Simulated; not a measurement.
Response to strain in hypothetical P6_422 BP

The reference is BP (space group P6_422, No. 181; a = 3.2789 Å, c = 6.9954 Å; a hypothetical phase, not in the database extracts checked). Axes: x lies along a and z along c of the hexagonal cell.

Strains are applied to the cell and any free atomic positions relax.

Levels (PAW): PBE (420 eV, without spin-orbit coupling); PBEsol (420 eV, without spin-orbit coupling).

The base cell above is that of PBE; each level relaxes its own structures.

Notes on the quantities. energy relative to the base: free energy F.

```tsv
case	energy relative to the base, PBE	energy relative to the base, PBEsol
isotropic strain −1.32 %	+9.5 meV/atom	+9.8 meV/atom
tensor shear ε_xy = −0.85 %	+1.8 meV/atom	+1.8 meV/atom
tensor shear ε_xy = −0.74 %	+1.4 meV/atom	(withheld)
tensor shear ε_xz = −1.43 %	+5.6 meV/atom	(withheld)
```

What belongs in the blanks?


- tensor shear ε_xy = −0.74 %, energy relative to the base, PBEsol: +1.4 meV/atom
- tensor shear ε_xz = −1.43 %, energy relative to the base, PBEsol: +5.7 meV/atom

The two levels differ by at most about 0.3 meV/atom. They put the cases in the same order.

A case with no gap was solved on a k-mesh chosen for an insulator, which is coarse for it. Stability against distortions was not tested. The base started in P3_121 and relaxed to P6_422 at this level. All final runs are without spin polarisation.
